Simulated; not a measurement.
The parent structure is Ge in the diamond structure (space group Fd-3m, No. 227; a = 5.7617 Å).

(Cell as relaxed with PBE.)

Levels (PAW): PBE (420 eV, scalar-relativistic without spin-orbit coupling); PBEsol (420 eV, no spin-orbit coupling).

Each level relaxes its own structure.

```
base                      PBE    PBEsol
-------------------  --------  --------
volume per atom      23.91 Å³  22.86 Å³
lattice parameter a   5.762 Å   5.676 Å
band gap                 zero      zero
```

Now apply this change: cell and atoms relaxed at a pressure of 3 GPa.

```
quantity                 PBE  PBEsol
-------------------  -------  ------
lattice parameter a  5.674 Å     ___
band gap                zero     ___
```

Problem. Given the PBE results, estimate those of PBEsol.

Solution. 
- lattice parameter a, PBEsol: 5.600 Å
- band gap, PBEsol: 0.21 eV

PBE's lattice parameter a lies 0.0749 Å above PBEsol's (1.3 %); they disagree on the band gap. Neither level is exact; PBEsol is the comparison here, not a measurement.

Load acts through the strain it causes; cell and atoms are relaxed under it. No phonon test of stability was made. Ge turns to the denser β-tin phase only at pressures well above 3 GPa, so the diamond structure is still the right one here. The zero gaps are a failure of these functionals, which underestimate gaps: real Ge is a semiconductor with an indirect gap.
